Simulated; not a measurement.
The reference is BaSnO3 in the cubic perovskite structure (space group Pm-3m, No. 221; a = 4.176 Å).

Computed with Kohn–Sham DFT with the PBE functional, run with PAW and 420 eV plane waves, no spin-orbit coupling, earlier PAW set.

Before the change:

* **Smallest direct gap**: 0.97 eV
* **Electron mass**: 0.13 mₑ (at Γ)
* **Width of the top valence band**: 0.97 eV
* **Density**: 6.93 g/cm³

Now apply this change: cell and atoms relaxed at a pressure of 10 GPa.

Estimate the effect on the smallest direct gap.

The smallest direct gap rises by 0.77 eV, from 0.97 eV to 1.74 eV.

What happens to the electron mass?

The electron mass (principal values) changes from 0.13 mₑ (at Γ) to 0.18 mₑ (at Γ).

Estimate the effect on the width of the top valence band.

The width of the top valence band increases by 0.026 eV to 0.99 eV.

What does the calculation give for the density after the change?

The density grows by 0.46 g/cm³ to 7.39 g/cm³.

Estimate the mean deformation potential ΔEg/Δln V of the fundamental gap, which is indirect (R to Γ), over this change.

The mean deformation potential ΔEg/Δln V of the indirect gap comes out as -12.3 eV, as this gap rises from 0.48 eV to 1.27 eV.

Load acts through the strain it causes; cell and atoms are relaxed under it. Masses are band curvatures over ±0.01 Å⁻¹ around the edge. One number stands for values within 4 % of each other. Whether these cells are dynamically stable was not tested. Competing high-pressure phases were not computed.
